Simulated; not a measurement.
## GeS (model structure, started from the 4H type, P6₃mc, No. 186, 8 atoms in the cell): properties by level of theory

```
level (code)         lattice constant a (Å)  lattice parameter c (Å)  formation enthalpy (eV/atom)
-------------------  ----------------------  -----------------------  ----------------------------
PBE                          4.622                   10.890                        -0.106
PBEsol                       4.535                   10.572                        -0.102
PBE-D3(BJ)                       ?                   10.885                             ?
```

Task: Fill in the missing entries.

Result: 
- PBE-D3(BJ), lattice constant a (Å): 4.626
- PBE-D3(BJ), formation enthalpy (eV/atom): -0.133

Caveats: a distance lies near a switch of the dispersion term, which can move the cell (PBE-D3(BJ)). The program's density-functional and Hartree–Fock values are scalar-relativistic unless marked +SOC, with PAW data made under PBE.

The computed numbers hold no vibrational or temperature effects.

A model structure was made by putting elements into a prototype or built by hand; it is no filed structure, need not be a known phase, and can be a saddle point held by its symmetry.
